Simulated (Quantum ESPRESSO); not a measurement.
## Several settings converged on HfPt3 (P4mm, 4 atoms in the cell)

```
HfPt3
1.0
    4.02246     0.00000     0.00000
    0.00000     4.02246     0.00000
    0.00000     0.00000     4.02246
Hf Pt
1 3
Direct
  0.00000   0.00000   0.01243
  0.50000   0.50000   0.00000
  0.00000   0.50000   0.50000
  0.50000   0.00000   0.50000
```

Base method: LDA (PZ), GBRV 1.5 ultrasoft (LDA) pseudopotentials (plane waves; Quantum ESPRESSO 7.5).

Base settings: ecutwfc = 40 Ry; ecutrho = 320 Ry; occupations = smearing; smearing = gaussian; degauss = 0.0073499 Ry; potentials = {Hf: hf_lda_v1.uspp.F.UPF, Pt: pt_lda_v1.4.uspp.F.UPF}; K_POINTS = automatic 3 3 3 0 0 0; conv_thr = 1e-10 Ry.

The count of work is k-points × plane waves × bands × iterations; it is no time. 

**The plane-wave cutoff**

Moved along: ecutrho.

The second cell is the first with its lattice scaled by 0.98.

The mesh stays at the base's, so the ladder's end is converged at best in this setting alone.

Only quantities that move along the ladder and can be compared are tabulated.

```tsv
ecutwfc	free energy less the last step's (meV/atom)	energy of the compressed cell less the first (meV/atom)	pressure (GPa)	largest difference of a force vector from the last step's (eV/Å)	count of work / last
18 Ry	9030.58	439.00	-403.09	0.225	0.10
28 Ry	153.83	-36.92	-22.77	0.001	0.19
34 Ry	52.62	-23.54	-11.63	0.001	0.27
60 Ry	9.43	-23.40	-11.52	0.000	0.60
80 Ry	0.00	-23.41	-11.26	0.000	1.0
```

Coarsest ecutwfc that holds the free energy within 5 meV/atom: not settled: the last two steps still differ by 9.4 meV/atom, over half the tolerance, so the ladder does not show it.

Coarsest ecutwfc that holds the pressure within 1 GPa of the last step, with all finer ones: 34 Ry, at 0.27 of the last step's count of work; the step before is off by 12 GPa.

Coarsest ecutwfc that holds the forces within 0.01 eV/Å of the last step, with all finer ones: 28 Ry, at 0.19 of the last step's count of work; the step before is off by 0.23 eV/Å.

At the lowest cutoff the pressure lies 392 GPa under the last step's, the usual sign of Pulay stress in an incomplete plane-wave basis.

**The density cutoff**

The mesh stays at the base's, so the ladder's end is converged at best in this setting alone.

Only quantities that move along the ladder and can be compared are tabulated.

```tsv
ecutrho	free energy less the last step's (meV/atom)	pressure (GPa)	largest difference of a force vector from the last step's (eV/Å)
80 Ry	-23.45	-9.72	0.057
120 Ry	0.14	-12.19	0.001
160 Ry	0.22	-12.19	0.000
200 Ry	-0.03	-12.20	0.000
240 Ry	-0.07	-12.19	0.000
320 Ry	-0.02	-12.19	0.000
400 Ry	0.00	-12.19	0.000
480 Ry	0.00	-12.19	0.000
640 Ry	0.00	-12.19	0.000
```

Coarsest ecutrho that holds the pressure within 0.2 GPa of the last step, with all finer ones: 120 Ry; the step before is off by 2.5 GPa.

Coarsest ecutrho that holds the forces within 0.01 eV/Å of the last step, with all finer ones: 120 Ry; the step before is off by 0.057 eV/Å.

Coarsest ecutrho that holds the free energy within 1 meV/atom of the last step, with all finer ones: 120 Ry; the step before is off by 23 meV/atom.

On the base run: the starting cell comes from a database of computed structures (which also holds hypothetical and non-ambient phases and stackings), without a prior relaxation at this level. Its lattice was rescaled by up to half a per cent. One atom was moved a little off its site on purpose. Spin polarisation is off. In the base run, with a pressure of about -12 GPa the cell is away from its equilibrium volume at this level. Without a gap this mesh is coarse (it stands for a supercell whose shortest vector is 12 Å).
